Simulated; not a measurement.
System: interstitial Cu in amorphous Si27O54 (a melt-quenched model of 81 atoms) (charge state +1). Calculation: PBE, PAW (plane waves to 420 eV).

Input file:

Input:
```yaml
crystal:
  lattice:
    - [10.402821, 0.0, 0.0]
    - [0.0, 10.402821, 0.0]
    - [0.0, 0.0, 10.402821]
  atoms:
    - { symbol: Si, position: [0.89504, 0.3557702, 0.7976119] }
    - { symbol: Si, position: [0.5430515, 0.2540259, 0.7107616] }
    - { symbol: Si, position: [0.9498529, 0.1065774, 0.4499331] }
    - { symbol: Si, position: [0.8942548, 0.6685157, 0.851258] }
    - { symbol: Si, position: [0.3243308, 0.2850904, 0.5367291] }
    - { symbol: Si, position: [0.7833569, 0.8767593, 0.786362] }
    - { symbol: Si, position: [0.2699629, 0.4272151, 0.9328195] }
    - { symbol: Si, position: [0.3238171, 0.4844397, 0.3336274] }
    - { symbol: Si, position: [0.0972684, 0.1921425, 0.6895759] }
    - { symbol: Si, position: [0.9664925, 0.3961365, 0.3773172] }
    - { symbol: Si, position: [0.7627247, 0.5785595, 0.4574375] }
    - { symbol: Si, position: [0.9713412, 0.8248604, 0.1003891] }
    - { symbol: Si, position: [0.549188, 0.5122226, 0.9964761] }
    - { symbol: Si, position: [0.3181713, 0.9444705, 0.7020904] }
    - { symbol: Si, position: [0.7573673, 0.1271414, 0.6241084] }
    - { symbol: Si, position: [0.5747823, 0.5401206, 0.6918079] }
    - { symbol: Si, position: [0.5628777, 0.6246895, 0.2425963] }
    - { symbol: Si, position: [0.7286506, 0.9924791, 0.0493533] }
    - { symbol: Si, position: [0.3690611, 0.0264339, 0.4014142] }
    - { symbol: Si, position: [0.1344861, 0.6417821, 0.4534364] }
    - { symbol: Si, position: [0.1217895, 0.3342454, 0.1634349] }
    - { symbol: Si, position: [0.6132513, 0.890881, 0.3002381] }
    - { symbol: Si, position: [0.6859498, 0.2730171, 0.9785712] }
    - { symbol: Si, position: [0.9127043, 0.8196546, 0.379207] }
    - { symbol: Si, position: [0.2905231, 0.6421005, 0.7141286] }
    - { symbol: Si, position: [0.308171, 0.1205557, 0.8850942] }
    - { symbol: Si, position: [0.1926868, 0.0328285, 0.1475297] }
    - { symbol: O, position: [0.6030609, 0.1357421, 0.6310161] }
    - { symbol: O, position: [0.7868117, 0.9775355, 0.6703554] }
    - { symbol: O, position: [0.0132499, 0.0935079, 0.5919679] }
    - { symbol: O, position: [0.861977, 0.6965561, 0.4737463] }
    - { symbol: O, position: [0.0358019, 0.2823537, 0.7919668] }
    - { symbol: O, position: [0.3952651, 0.4849212, 0.0029394] }
    - { symbol: O, position: [0.8160914, 0.2598595, 0.6952625] }
    - { symbol: O, position: [0.3256296, 0.9574954, 0.5452069] }
    - { symbol: O, position: [0.273415, 0.9973611, 0.2788228] }
    - { symbol: O, position: [0.4101863, 0.0250208, 0.803422] }
    - { symbol: O, position: [0.7122491, 0.1469507, 0.0642836] }
    - { symbol: O, position: [0.4588692, 0.5106677, 0.2638285] }
    - { symbol: O, position: [0.1099219, 0.9038454, 0.1072418] }
    - { symbol: O, position: [0.9370854, 0.8129065, 0.7801879] }
    - { symbol: O, position: [0.6726798, 0.5985383, 0.5860988] }
    - { symbol: O, position: [0.1193732, 0.1744854, 0.1534108] }
    - { symbol: O, position: [0.9563864, 0.7029821, 0.9939531] }
    - { symbol: O, position: [0.9318683, 0.7573736, 0.2323451] }
    - { symbol: O, position: [0.6270595, 0.9289921, 0.1470347] }
    - { symbol: O, position: [0.2397624, 0.5351809, 0.8203927] }
    - { symbol: O, position: [0.2948139, 0.8106342, 0.7542699] }
    - { symbol: O, position: [0.392247, 0.2466157, 0.6725667] }
    - { symbol: O, position: [0.7456913, 0.7216177, 0.8162358] }
    - { symbol: O, position: [0.5863215, 0.6344489, 0.0863404] }
    - { symbol: O, position: [0.7068359, 0.953007, 0.8987253] }
    - { symbol: O, position: [0.3040316, 0.2749846, 0.8927815] }
    - { symbol: O, position: [0.7979262, 0.1336906, 0.4752527] }
    - { symbol: O, position: [0.1918485, 0.0804188, 0.7690913] }
    - { symbol: O, position: [0.0685275, 0.778987, 0.4334319] }
    - { symbol: O, position: [0.4376984, 0.6133224, 0.6733204] }
    - { symbol: O, position: [0.290459, 0.0516562, 0.0224209] }
    - { symbol: O, position: [0.9704865, 0.9774071, 0.3693185] }
    - { symbol: O, position: [0.2420257, 0.3755368, 0.2555038] }
    - { symbol: O, position: [0.1454497, 0.4087934, 0.0255275] }
    - { symbol: O, position: [0.9866339, 0.3952369, 0.2188764] }
    - { symbol: O, position: [0.8260149, 0.327669, 0.9334718] }
    - { symbol: O, position: [0.2534259, 0.6230042, 0.3506184] }
    - { symbol: O, position: [0.6193499, 0.3866007, 0.0603454] }
    - { symbol: O, position: [0.0056941, 0.2451347, 0.4040493] }
    - { symbol: O, position: [0.5179582, 0.9948944, 0.3725358] }
    - { symbol: O, position: [0.8758111, 0.9458385, 0.0703817] }
    - { symbol: O, position: [0.3561799, 0.1788659, 0.4286625] }
    - { symbol: O, position: [0.8289591, 0.4336795, 0.4438662] }
    - { symbol: O, position: [0.0616586, 0.5025121, 0.4396449] }
    - { symbol: O, position: [0.5844152, 0.2392522, 0.8613012] }
    - { symbol: O, position: [0.3542281, 0.4243246, 0.477033] }
    - { symbol: O, position: [0.5821477, 0.3901099, 0.6495837] }
    - { symbol: O, position: [0.9149866, 0.5183781, 0.7947471] }
    - { symbol: O, position: [0.6905726, 0.584115, 0.3195677] }
    - { symbol: O, position: [0.7518351, 0.8758876, 0.3662635] }
    - { symbol: O, position: [0.5193796, 0.763346, 0.2985265] }
    - { symbol: O, position: [0.5965673, 0.53358, 0.8485813] }
    - { symbol: O, position: [0.1893659, 0.6369764, 0.6002783] }
    - { symbol: O, position: [0.1771432, 0.2816377, 0.5880665] }
    - { symbol: Cu, position: [1.0626354, -0.0609924, 0.8032922] }
  symmetry: { detect: false }
basis:
  ecutwfc: 420
  ecutrho_ratio: 4
  xc_grid: 2
kpoints:
  mp_grid: { grid: [1, 1, 1] }
hamiltonian:
  xc: pbe
  dispersion: none
  pseudopotentials: { kind: paw }
total_charge: 1
scf:
  occupations: { method: fermi_dirac, width: 0.01 }
  n_extra_bands: 19
  lower_state_search: "off"
relax:
  f_tol: 0.025
  max_steps: 70
  adjacent_minimum: "off"
  escape_saddle: false
output:
  forces: true
```

Output (shortened: later set-up and iteration lines, positions, band rows cut):

```
Relaxation: its limit of steps is 70 (relax.max_steps)
WARN dft: RAYON_NUM_THREADS=4 ignored (pool sized by the plan → 4); use --threads N
Pseudopotentials: kind: paw
Pseudopotential: Si, paw, valence charge 4
Pseudopotential: O, paw, valence charge 6
Pseudopotential: Cu, paw, valence charge 19
Functional definition: PBE
Crystal: 82 atoms, lattice volume = 1125.780 Å³
Basis set: ecut = 420 eV, 22119 PW (Γ), exchange–correlation on 144×144×144 points (8 copies of the dense FFT grid, shifted against one another)
Bands: 244, of which v1, the nominal top of the filled ones, is band 225 counted from 1 (224 counted from 0)
Symmetry: 1 space group operations
k-points: 1
Initial density: superposition of atomic densities (neutral atoms scaled as one to the charged cell's electrons …
Initial wavefunctions: pseudopotential atomic-orbital guess
Eigensolver: davidson (1 slots, one band per worker (no LLC map))
Functional: x = pbe(κ = 0.804, μ = 0.2195149727645171), c = pbe(β = 0.06672455060314922)
SCF iter   1: F=—  HF=-54512.426427 eV  |F-HF|=—  |Δ(HF+E_count)|=         —  Δρ=7.79e-3  dr2=5.98e-1  ethr=1.77e-3  ⟨swp⟩=8.0  Hψ=1329  notcnv=0  defer=2
all-band conjugate gradients solve this SCF's bands
preconditioner: auto → Resta (q_TF=auto, 2.342 Å⁻¹)
SCF iter   2: F=—  HF=-54512.347860 eV  |F-HF|=—  |Δ(HF+E_count)|=   7.86e-2  Δρ=5.77e-3  dr2=2.88e-1  ethr=1.33e-4  ⟨swp⟩=3.0  Hψ=533  notcnv=0  defer=15
SCF iter   3: F=—  HF=-54512.298231 eV  |F-HF|=—  |Δ(HF+E_count)|=   4.96e-2  Δρ=2.65e-3  dr2=8.99e-2  ethr=6.40e-5  ⟨swp⟩=3.0  Hψ=461  notcnv=0  defer=15
SCF iter   4: F=—  HF=-54512.282859 eV  |F-HF|=—  |Δ(HF+E_count)|=   1.54e-2  Δρ=7.45e-4  dr2=2.25e-2  ethr=2.00e-5  ⟨swp⟩=2.0  Hψ=528  notcnv=0  defer=15
SCF iter   5: F=—  HF=-54512.277158 eV  |F-HF|=—  |Δ(HF+E_count)|=   5.70e-3  Δρ=4.20e-4  dr2=3.16e-3  ethr=5.00e-6  ⟨swp⟩=3.0  Hψ=379  notcnv=0  defer=15
SCF iter   6: F=—  HF=-54512.277211 eV  |F-HF|=—  |Δ(HF+E_count)|=   5.27e-5  Δρ=2.32e-4  dr2=4.97e-4  ethr=7.01e-7  ⟨swp⟩=2.0  Hψ=454  notcnv=0  defer=15
SCF iter   7: F=—  HF=-54512.277167 eV  |F-HF|=—  |Δ(HF+E_count)|=   4.35e-5  Δρ=1.38e-4  dr2=1.70e-4  ethr=1.10e-7  ⟨swp⟩=2.0  Hψ=463  notcnv=0  defer=15
SCF iter   8: F=-54512.277173 eV  HF=-54512.277177 eV  |F-HF|=3.97e-6  |Δ(HF+E_count)|=   9.18e-6  Δρ=4.04e-5  dr2=1.29e-5  ethr=3.47e-9  ⟨swp⟩=3.0  Hψ=935  notcnv=0
SCF 1 converged in 8 iterations: F = -54512.277173 eV  dr2 = 1.29e-5
relax step   1: F+E_penalty+E_count = -54512.27717267 eV  Δ(F+E_penalty+E_count) = +0.000e0 eV  max|allowed force component| = 4.994e0 eV/Å  Δτ_max = 0.0000 Å  (8 SCF iters, dr2 threshold 1.56e-5 eV, accepted)
density extrapolation: transplant  |δρ|_rms = 6.513e-2 e/Å³  SAD shift = 1.162e-1 e/Å³
SCF 2 converged in 6 iterations: F = -54512.795834 eV  dr2 = 2.39e-5
relax step   2: F+E_penalty+E_count = -54512.79583430 eV  Δ(F+E_penalty+E_count) = -5.187e-1 eV  max|allowed force component| = 2.875e0 eV/Å  Δτ_max = 0.0719 Å  (6 SCF iters, dr2 threshold 1.00e-4 eV, accepted)
density extrapolation: transplant  |δρ|_rms = 6.502e-2 e/Å³  SAD shift = 2.197e-1 e/Å³
SCF 3 converged in 6 iterations: F = -54513.142029 eV  dr2 = 7.53e-5
relax step   3: F+E_penalty+E_count = -54513.14202890 eV  Δ(F+E_penalty+E_count) = -3.462e-1 eV  max|allowed force component| = 3.243e-1 eV/Å  Δτ_max = 0.1393 Å  (6 SCF iters, dr2 threshold 1.00e-4 eV, accepted)
density extrapolation: transplant  |δρ|_rms = 6.492e-2 e/Å³  SAD shift = 6.336e-2 e/Å³
SCF 4 converged in 6 iterations: F = -54513.181454 eV  dr2 = 6.29e-6
relax step   4: F+E_penalty+E_count = -54513.18145394 eV  Δ(F+E_penalty+E_count) = -3.943e-2 eV  max|allowed force component| = 3.489e-1 eV/Å  Δτ_max = 0.0389 Å  (6 SCF iters, dr2 threshold 6.57e-6 eV, accepted)
density extrapolation: transplant  |δρ|_rms = 6.489e-2 e/Å³  SAD shift = 1.576e-1 e/Å³
SCF 5 converged in 8 iterations: F = -54513.239436 eV  dr2 = 6.46e-7
relax step   5: F+E_penalty+E_count = -54513.23943596 eV  Δ(F+E_penalty+E_count) = -5.798e-2 eV  max|allowed force component| = 6.381e-1 eV/Å  Δτ_max = 0.0978 Å  (8 SCF iters, dr2 threshold 7.61e-6 eV, accepted)
density extrapolation: transplant  |δρ|_rms = 6.486e-2 e/Å³  SAD shift = 2.372e-1 e/Å³
SCF 6 converged in 7 iterations: F = -54513.301286 eV  dr2 = 2.57e-5
relax step   6: F+E_penalty+E_count = -54513.30128583 eV  Δ(F+E_penalty+E_count) = -6.185e-2 eV  max|allowed force component| = 7.088e-1 eV/Å  Δτ_max = 0.1492 Å  (7 SCF iters, dr2 threshold 1.00e-4 eV, accepted)
density extrapolation: transplant  |δρ|_rms = 6.483e-2 e/Å³  SAD shift = 1.515e-1 e/Å³
SCF 7 converged in 6 iterations: F = -54513.343365 eV  dr2 = 4.47e-5
relax step   7: F+E_penalty+E_count = -54513.34336527 eV  Δ(F+E_penalty+E_count) = -4.208e-2 eV  max|allowed force component| = 5.680e-1 eV/Å  Δτ_max = 0.1025 Å  (6 SCF iters, dr2 threshold 1.00e-4 eV, accepted)
density extrapolation: transplant  |δρ|_rms = 6.483e-2 e/Å³  SAD shift = 3.719e-2 e/Å³
SCF 8 converged in 6 iterations: F = -54513.397808 eV  dr2 = 1.08e-5
relax step   8: F+E_penalty+E_count = -54513.39780795 eV  Δ(F+E_penalty+E_count) = -5.444e-2 eV  max|allowed force component| = 2.502e-1 eV/Å  Δτ_max = 0.0381 Å  (6 SCF iters, dr2 threshold 1.00e-4 eV, accepted)
density extrapolation: transplant  |δρ|_rms = 6.482e-2 e/Å³  SAD shift = 5.252e-2 e/Å³
SCF 9 converged in 7 iterations: F = -54513.411364 eV  dr2 = 5.75e-6
relax step   9: F+E_penalty+E_count = -54513.41136369 eV  Δ(F+E_penalty+E_count) = -1.356e-2 eV  max|allowed force component| = 5.215e-1 eV/Å  Δτ_max = 0.0560 Å  (7 SCF iters, dr2 threshold 1.21e-5 eV, accepted)
density extrapolation: transplant  |δρ|_rms = 6.482e-2 e/Å³  SAD shift = 3.073e-1 e/Å³
SCF 10 converged in 7 iterations: F = -54513.434588 eV  dr2 = 4.86e-5
relax step  10: F+E_penalty+E_count = -54513.43458806 eV  Δ(F+E_penalty+E_count) = -2.322e-2 eV  max|allowed force component| = 4.113e-1 eV/Å  Δτ_max = 0.2000 Å  (7 SCF iters, dr2 threshold 5.28e-5 eV, accepted)
density extrapolation: transplant  |δρ|_rms = 6.485e-2 e/Å³  SAD shift = 1.371e-1 e/Å³
SCF 11 converged in 6 iterations: F = -54513.459221 eV  dr2 = 3.47e-5
relax step  11: F+E_penalty+E_count = -54513.45922147 eV  Δ(F+E_penalty+E_count) = -2.463e-2 eV  max|allowed force component| = 1.522e-1 eV/Å  Δτ_max = 0.0861 Å  (6 SCF iters, dr2 threshold 1.00e-4 eV, accepted)
density extrapolation: transplant  |δρ|_rms = 6.485e-2 e/Å³  SAD shift = 1.605e-1 e/Å³
SCF 12 converged in 9 iterations: F = -54513.406631 eV  dr2 = 5.46e-7
relax step  12: F+E_penalty+E_count = -54513.40663061 eV  Δ(F+E_penalty+E_count) = +5.259e-2 eV  max|allowed force component| = 2.493e-1 eV/Å  Δτ_max = 0.2000 Å  (9 SCF iters, dr2 threshold 3.17e-6 eV, rejected (line search))
density extrapolation: transplant  |δρ|_rms = 6.479e-2 e/Å³  SAD shift = 1.278e-1 e/Å³
SCF 13 converged in 11 iterations: F = -54513.468807 eV  dr2 = 9.71e-8
relax step  13: F+E_penalty+E_count = -54513.46880665 eV  Δ(F+E_penalty+E_count) = -9.585e-3 eV  max|allowed force component| = 9.057e-2 eV/Å  Δτ_max = 0.0452 Å  (11 SCF iters, accepted)
density extrapolation: transplant  |δρ|_rms = 6.484e-2 e/Å³  SAD shift = 5.559e-2 e/Å³
SCF 14 converged in 8 iterations: F = -54513.472200 eV  dr2 = 3.71e-7
relax step  14: F+E_penalty+E_count = -54513.47219990 eV  Δ(F+E_penalty+E_count) = -3.393e-3 eV  max|allowed force component| = 1.180e-1 eV/Å  Δτ_max = 0.0353 Å  (8 SCF iters, dr2 threshold 1.12e-6 eV, accepted)
density extrapolation: transplant  |δρ|_rms = 6.482e-2 e/Å³  SAD shift = 1.222e-2 e/Å³
SCF 15 converged in 6 iterations: F = -54513.474495 eV  dr2 = 2.54e-6
relax step  15: F+E_penalty+E_count = -54513.47449489 eV  Δ(F+E_penalty+E_count) = -2.295e-3 eV  max|allowed force component| = 6.369e-2 eV/Å  Δτ_max = 0.0184 Å  (6 SCF iters, dr2 threshold 4.94e-6 eV, accepted)
density extrapolation: transplant  |δρ|_rms = 6.483e-2 e/Å³  SAD shift = 1.098e-2 e/Å³
SCF 16 converged in 6 iterations: F = -54513.475310 eV  dr2 = 3.70e-7
relax step  16: F+E_penalty+E_count = -54513.47530974 eV  Δ(F+E_penalty+E_count) = -8.149e-4 eV  max|allowed force component| = 1.834e-2 eV/Å  Δτ_max = 0.0067 Å  (6 SCF iters, dr2 threshold 1.18e-6 eV, accepted)
SCF 17 converged in 5 iterations: F = -54513.475310 eV  dr2 = 3.70e-8
relax step  17: F+E_penalty+E_count = -54513.47530983 eV  Δ(F+E_penalty+E_count) = -8.723e-8 eV  max|allowed force component| = 1.833e-2 eV/Å  Δτ_max = 0.0000 Å  (5 SCF iters, accepted)
SCF converged after 5 iterations
Stability not checked (too_few_readings)
Free energy (F): -54513.475310 eV
Harris-Foulkes:  -54513.475310 eV  (|F-HF|=2.65e-8)
Internal energy: -54513.475310 eV  (E = F + TS)
E sigma→0 (E₀):  -54513.475310 eV
Fermi energy:    3.971524 eV
--- Per-component energies (eV) ---
  E_band       = -2692.973741
  E_kinetic    = 11118.817187
  E_local      = -38660.812204  (includes V_loc(G=0)·N_el)
  E_nonlocal   = 3631.522679
  E_hartree    = 15116.349556
  E_xc         = -5587.078692
  E_vxc        = -6494.922376  (∫ρ·V_xc dr)
  E_paw        = -24101.672504  (= ΣΔE_a)
  E_vpaw       = -2520.401836  (= ΣTr[D̂ρ^β])
  E_aug_tail   = 0.138159  (compensation charges beyond the density's cutoff)
  E_ewald      = -16030.739491
  E_smearing   = -0.000000  (= −TS)
  E_closure    = -0.000000  (closes the sum)
  E_deformation_potential = 11.024345  (in the stress; not in F)
  Σ components = -54513.475310   (vs F -54513.475310, Δ=0.00e0)
  [band-id]    e_kinetic+e_local+e_nonlocal+2·e_hartree+e_vxc+e_vpaw+e_augmentation_tail = -2692.959279   (vs E_band -2692.973741, Δ=1.45e-2)
--- Forces (eV/Å), atoms counted from 1 ---
  atom   1  Si    -0.00002844     0.00320983     0.00564807
  atom   2  Si     0.00219136     0.01022074     0.00356940
  atom   3  Si    -0.00074521     0.00714710    -0.01041618
  atom   4  Si     0.00043169     0.00987682    -0.00285529
  atom   5  Si     0.01399728     0.00345680    -0.00420545
  atom   6  Si     0.00856380    -0.00615048     0.00374244
  atom   7  Si     0.00999595    -0.00279254    -0.00186658
  atom   8  Si     0.00264646     0.00298752     0.00072219
  atom   9  Si     0.01639742    -0.00981801     0.01825721
  atom  10  Si    -0.00632848     0.00042339    -0.00369529
  atom  11  Si    -0.00252776    -0.00392482     0.00362528
  atom  12  Si     0.00622865    -0.00309466    -0.00548675
  atom  13  Si     0.00566344    -0.00118267    -0.00239948
  atom  14  Si    -0.00341435     0.00147355     0.00161359
  atom  15  Si    -0.00802054    -0.00041182    -0.00003167
  atom  16  Si     0.00085757    -0.00553857    -0.00120900
  atom  17  Si     0.00011423    -0.00179317     0.00305821
  atom  18  Si     0.00441752    -0.00095687    -0.00188420
  atom  19  Si     0.00227715    -0.00406531    -0.00301417
  atom  20  Si    -0.00332485     0.00458993     0.00082207
  atom  21  Si    -0.00255359    -0.00367524    -0.00019084
  atom  22  Si    -0.00183387    -0.00576536    -0.00835073
  atom  23  Si     0.00281741     0.00123022    -0.00082993
  atom  24  Si     0.00378817    -0.00700831    -0.00166757
  atom  25  Si     0.00351016    -0.00685098     0.00021450
  atom  26  Si    -0.00031773     0.00089908    -0.00691003
  atom  27  Si     0.00219538    -0.00068703    -0.00642088
  atom  28  O      0.00165407    -0.00358118    -0.00210363
  atom  29  O     -0.00266804    -0.00197578    -0.00577354
  atom  30  O     -0.01194464    -0.00718411    -0.01833413
  atom  31  O     -0.00636146    -0.00288547     0.00181108
  atom  32  O     -0.01114683     0.00376380    -0.00315281
  atom  33  O     -0.00727914     0.00205387     0.00261109
  atom  34  O      0.00661124     0.00465666    -0.00065338
  atom  35  O      0.00088572    -0.00163444    -0.00494295
  atom  36  O      0.00018310     0.00030450    -0.00057965
  atom  37  O      0.00300445     0.00059182     0.01088712
  atom  38  O     -0.00753629     0.00078960    -0.00025106
  atom  39  O      0.00207111     0.00177167     0.00300447
  atom  40  O     -0.00473883    -0.00375938     0.00501923
  atom  41  O      0.00166148    -0.00971746     0.00765111
  atom  42  O     -0.00022350     0.00535437     0.00216769
  atom  43  O     -0.00353543     0.00751940     0.00297538
  atom  44  O      0.00016274    -0.00208851    -0.00643001
  atom  45  O     -0.00399310     0.00307502     0.00778852
  atom  46  O      0.00268147     0.00005334    -0.00136297
  atom  47  O      0.00501808    -0.00091757     0.00017743
  atom  48  O      0.00663944    -0.01257177     0.00607825
  atom  49  O     -0.00962971    -0.00161427    -0.00176762
  atom  50  O     -0.01102349    -0.00557898     0.00545954
  atom  51  O     -0.00030986     0.00110756     0.00026043
  atom  52  O     -0.00342836     0.00463837     0.00290604
  atom  53  O     -0.00800311    -0.00459390    -0.00324531
  atom  54  O     -0.00093542     0.00133876    -0.00016696
  atom  55  O      0.00256870     0.00378248     0.01108855
  atom  56  O      0.00417855    -0.00289044    -0.00420838
  atom  57  O     -0.00064472     0.00315211     0.00599292
  atom  58  O      0.00694673     0.00325203    -0.00184563
  atom  59  O      0.00179246    -0.00530988     0.00564572
  atom  60  O      0.00217824     0.00229492    -0.00389987
  atom  61  O     -0.00421183     0.00436061     0.00063839
  atom  62  O      0.00009893    -0.00340211     0.00106690
  atom  63  O      0.00356865     0.00182645     0.00506320
  atom  64  O      0.00080112    -0.00043672     0.00007263
  atom  65  O      0.00183868    -0.00151996    -0.00338472
  atom  66  O      0.00358540    -0.00033069     0.00266554
  atom  67  O     -0.00319538     0.00306789     0.00312427
  atom  68  O     -0.00302584     0.00873644    -0.00450718
  atom  69  O     -0.00881200     0.00912332     0.01383955
  atom  70  O      0.00056436     0.00439005    -0.00062690
  atom  71  O      0.00906350    -0.00417747     0.00126544
  atom  72  O     -0.00845717     0.00144220     0.00078916
  atom  73  O     -0.00324571    -0.00605936     0.00368116
  atom  74  O     -0.00114372     0.00130042    -0.00635357
  atom  75  O      0.00094019    -0.00554377    -0.00154062
  atom  76  O     -0.00417599    -0.00086763    -0.00645269
  atom  77  O      0.00560398     0.00145637     0.00874210
  atom  78  O      0.00164867     0.00075151     0.00199947
  atom  79  O     -0.00412070    -0.00402244    -0.00037717
  atom  80  O     -0.00916520     0.01014948    -0.00755971
  atom  81  O      0.00644267     0.00558906    -0.00538201
  atom  82  Cu     0.00352212     0.00918014    -0.00945807
  max |Σ_I F_I| component: 4.93e-5 eV/Å
--- Band table ---
  band table: none
--- Relaxed structure (17 steps of the walk, 16 accepted, 0 SCFs on fresh bases) ---
  F+E_penalty+E_count = -54513.47530983 eV   max|allowed force component| = 1.833e-2 eV/Å
```
